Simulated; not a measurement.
Cubic perovskite KZnF3 was calculated with PBE (plane waves, PAW).

Run with plane-wave cutoff 520 eV, 6×6×6 k mesh, scalar-relativistic PAW data made under PBE.

Computed at the level's own relaxed cell.

Elastic tensor (GPa, Voigt notation, ions relaxed):

```
  115.5    47.1    47.1     0.0     0.0     0.0
   47.1   115.5    47.1     0.0     0.0     0.0
   47.1    47.1   115.5     0.0     0.0     0.0
    0.0     0.0     0.0    31.9     0.0     0.0
    0.0     0.0     0.0     0.0    31.9     0.0
    0.0     0.0     0.0     0.0     0.0    31.9
```

Worked from these constants: the tetragonal shear constant is C′ = (C11 − C12)/2 = 34.2 GPa against C44 = 31.9 GPa, so the C44 shear is the softer. The Zener ratio C44/C′ is 0.93 (1 for an isotropic solid), and the Cauchy pressure C12 − C44 is 15.2 GPa. With C11 + 2C12 = 209.7 GPa all three Born conditions hold; they don't test modes at the zone boundary.

Measured, for comparison: elastic constant C11 134 ± 1 GPa, elastic constant C12 52.7 ± 0.5 GPa, elastic constant C44 38.1 GPa (temperature not stated, no zero-point or thermal correction; as tabulated in Vaitheeswaran et al. (2016), arXiv:1609.00541). Computed less measured: elastic constant C11 -14 %, elastic constant C12 -11 %, elastic constant C44 -16 %.

Note: the relaxation could not lower the start's symmetry, so the cell can be a saddle point above a distorted one.

The program is an electronic-structure code.
